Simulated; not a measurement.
Given:

```xyz
12
Lattice="3.0897 0.0000 0.0000 0.0000 4.3695 0.0000 0.0000 0.0000 22.7243" Properties=species:S:1:pos:R:3 pbc="T T T"
N      2.3173     2.1186     7.5207
Al     0.7724     1.2534     7.6960
N      3.8622     4.3336     9.0369
Al     2.3173     3.2582     8.9951
N      5.4070     6.5356    10.5846
Al     3.8622     5.4406    10.6063
N      6.9519     8.7204    12.1397
Al     5.4070     7.6254    12.1180
N      8.4968    10.8879    13.6874
Al     6.9519     9.8125    13.7292
N     10.0416    13.0425    15.2036
Al     8.4968    12.1772    15.0284
```

No spin polarisation.

The values are results of r2SCAN/PAW, without spin-orbit coupling, earlier PAW set, not measurements. k-mesh 11×8×1 (Γ-centred); smearing 0.05 eV (Fermi–Dirac). The cell is a slab with vacuum along z.

Problem. Predict the gap character, smallest direct gap and band gap.

Solution. 
```json
{
  "gap_character": "indirect, (0.455, 0.375, 0) → Γ",
  "smallest_direct_gap": "3.45 eV",
  "band_gap": "3.15 eV"
}
```

No phonon test of stability was made. The cell was made from AlN in the zinc blende structure (space group F-43m, No. 216) by this change: a free-standing slab of 6 layers (12 atoms, 2 a layer) is cut normal to [110], with 15 Å of vacuum and the in-plane cell held at bulk. This is not the structure that AlN has at room temperature and ambient pressure.
